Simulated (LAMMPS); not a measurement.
Symmetric tilt boundaries about [1-10] in Cu (fcc) at 0 K, each the lowest of many starting structures.

All values are model results, not measurements: classical force field (static), pair style adp, file AlCu.adp (LAMMPS).

```csv
rotation (°),energy,Σ,excess volume,plane
38.9,0.619 J/m²,9,0.12 Å,(114)
70.5,0.592 J/m²,3,0.04 Å,(112)
109,0.022 J/m²,3,-0.01 Å,(111)
130,0.702 J/m²,11,0.21 Å,(332)
```
